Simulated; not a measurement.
The starting structures come from a database of crystals and need not be the phases stable at ambient conditions.

 Where the default PAW files enter, the runs use the earlier of the program's two default sets.

Given:

```
SnZnO3
1.0
    5.35089     0.00000     0.00000
   -2.67544     4.98675     0.00000
    2.67544     1.43541     4.40609
Zn Sn O
2 2 6
Direct
  0.56814   0.85221   0.71593
  0.56814   0.35221   0.21593
  0.00368   0.00552   0.99816
  0.00368   0.50552   0.49816
  0.81991   0.71268   0.39290
  0.10558   0.71268   0.78719
  0.49987   0.71268   0.10723
  0.10558   0.21268   0.60723
  0.49987   0.21268   0.89290
  0.81991   0.21268   0.28719
```

Space group of this cell: R3c. The cell is taken as given; by PBEsol its mean pressure is -7.1 GPa.

Level of theory: PBEsol (plane waves, PAW).

The current runs along the normal of the first two printed vectors; no spin-orbit coupling. Scaled by the factor s: the length along the current (ions clamped). Meshes 8×8×8 and 6×6 across the current in all rows.

| s | mean pressure (GPa) | slowest mid-gap decay constant κ (1/Å) |
|---|---|---|
| 0.97 | -1.7 | ? |
| 1.00 | -7.1 | 0.127 |
| 1.03 | -11.5 | 0.114 |

Task: Take the slope of the slowest mid-gap decay constant κ against ln s from the two given rows, extrapolate to s = 0.97, and say what the run there gives.

Result: Slope = (0.114 − 0.127) / ln 1.03 = -0.440 1/Å. The line gives 0.127 + (-0.440) × ln 0.97 = 0.140 1/Å. The run gives 0.141 1/Å, 0.001 1/Å over the line, 5 % of the predicted step.
